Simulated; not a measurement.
Start from CrN (space group Pmmn, No. 59; antiferromagnetic (moments cancel)).

```
CELL_PARAMETERS angstrom
      2.96529     0.00000     0.00000
      0.00000     4.01350     0.00000
      0.00000     0.00000     5.62258
ATOMIC_POSITIONS crystal
  Cr 0.50000 0.50000 0.84930
  Cr 0.00000 0.00000 0.15070
  Cr 0.50000 0.50000 0.34930
  Cr 0.00000 0.00000 0.65070
  N  0.00000 0.50000 0.10543
  N  0.50000 0.00000 0.89457
  N  0.50000 0.00000 0.39457
  N  0.00000 0.50000 0.60543
```

Method: PBEsol (plane waves to 420 eV, PAW, no spin-orbit coupling).

For the base:

The volume per atom comes out as 8.36 Å³ and the magnetic state comes out as antiferromagnetic (moments cancel).

One thing is altered: a hydrostatic pressure of 5 GPa.

Question: What happens to the volume per atom and magnetic state?

Answer: The volume per atom decreases by 0.14 Å³, from 8.36 Å³ to 8.22 Å³; the magnetic state remains antiferromagnetic (moments cancel).

Other magnetic orders, which the real material may have, were not ruled out. Load acts through the strain it causes; cell and atoms are relaxed under it. Whether these cells are dynamically stable was not tested. Competing high-pressure phases were not computed. Seeded moments were not kept for the base.

The program is a code for electronic structure.
